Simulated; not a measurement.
Terminations of the (111)A surface of zinc-blende InP (In plane on top), measured from the surface '2x2 with 3 H on 4 top atoms'. Atoms come from or go to: Al: fcc Al, H: ½ H2(g), I: ½ I2(g), In: tetragonal indium, Mg: hcp Mg, O: ½ O2(g), P: black phosphorus, Si: silicon. ΔE is the energy of forming the row's surface from that one (negative: more stable at these reservoirs); the vacuum level's shift is aligned on the shared bottom. No zero-point or thermal terms. These are constructed structures in small cells; real faces may alloy, dewet or reconstruct in larger ones, and not all known structures of the face are among them. Slabs of about 14 Å, Fermi-Dirac smearing of 0.025 eV. Bottom of the slabs: H caps. Relaxed from the named starts with such symmetry as they have, on meshes of like density; energies extrapolated to zero smearing; spin only where a row says so; no spin-orbit coupling, no U. Brackets mark spin-polarised runs, whose order is one that fits the cell. Where a second, spin-polarised start was run, the lower counts. A dash marks a value that is undefined for that row (no clear gap, or no work function of a gapped slab) or was not read reliably on its mesh.

All values below come from PBE (plane waves to 420 eV, PAW).

```
surface                                                                 atoms added per 1x1  ΔE per 1x1 (eV)  slab gap (eV)  shift of the vacuum level (eV)  work function (eV)
----------------------------------------------------------------------  -------------------  ---------------  -------------  ------------------------------  ------------------
2x2 Mg adatom at T4 [spin, 1.0 μB a cell]                                 -0.75 H, +0.25 Mg             0.30              –                           -1.23                   –
P trimer, 2x2                                                              -0.75 H, +0.75 P            -0.09           0.45                            0.40                   –
2x2 cell from a buckled start [spin, 0.8 μB a cell]                                 -0.75 H             0.20              –                           -0.89                3.76
H on every top atom [spin start, no net moment]                                     +0.25 H             0.23              –                            0.64                6.27
2x2 Si adatom at H3 [spin, 0.8 μB a cell]                                 -0.75 H, +0.25 Si             0.46              –                           -0.65                4.34
2x2 Al adatom at T4                                                       +0.25 Al, -0.75 H             0.31              –                           -0.73                   –
2x2 with 3 OH on 4 top atoms                                                        +0.75 O            -1.92           0.86                            1.04                   –
I on every top atom [spin, 0.3 μB a cell]                                     -0.75 H, +1 I            -1.08              –                            0.41                5.84
2x2 In vacancy                                                            -0.75 H, -0.25 In              [?]           0.81                           -1.01                   –
2x2 with 3 H on 4 top atoms                                                            none             0.00           1.02                            0.00                   –
2x2 with 1 H on 4 top atoms [spin, 1.8 μB a cell]                                    -0.5 H              [?]              –                           -0.57                4.24
In trimer, 2x2 (2 In–In bonds formed; like top atoms buckled by 1.1 Å)    -0.75 H, +0.75 In             0.39           0.29                           -1.09                   –
```

Some entries are withheld; supply them.


- 2x2 In vacancy, ΔE per 1x1 (eV): 0.14
- 2x2 with 1 H on 4 top atoms [spin, 1.8 μB a cell], ΔE per 1x1 (eV): 0.24
